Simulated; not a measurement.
**Element substitutions in HgSe**

Take HgSe in the zinc blende structure (space group F-43m, No. 216) as the base.

```yaml
crystal:
  lattice:
    - [0.00000, 3.12999, 3.12999]
    - [3.12999, 0.00000, 3.12999]
    - [3.12999, 3.12999, 0.00000]
  atoms:
    - { symbol: Se, position: [0.75000, 0.75000, 0.75000] }
    - { symbol: Hg, position: [0.00000, 0.00000, 0.00000] }
```

Each row replaces one element on all its sites; cell and atoms are relaxed.

Calculations: PBE, PAW, 420 eV (without spin-orbit coupling).

| variant | band gap | shortest interatomic distance |
|---|---|---|
| base | zero | 2.711 Å |
| Se → S | zero | 2.594 Å |
| Se → Ir | zero | 2.624 Å |
| Hg → Cd | 0.49 eV | 2.683 Å |

Spin-orbit coupling, missing from the scalar runs, can matter with Hg. Stability against distortions was not tested. As relaxed here, HgIr is a hypothetical phase, not in the database extracts checked. All final runs are without spin polarisation. An odd electron count without spin: HgIr. HgIr has a high density of states at the Fermi level and may be magnetic at this level. Zinc blende HgSe is a zero-gap semimetal in reality too. For HgS, the zero gap can be the functional's error rather than a property of the material.
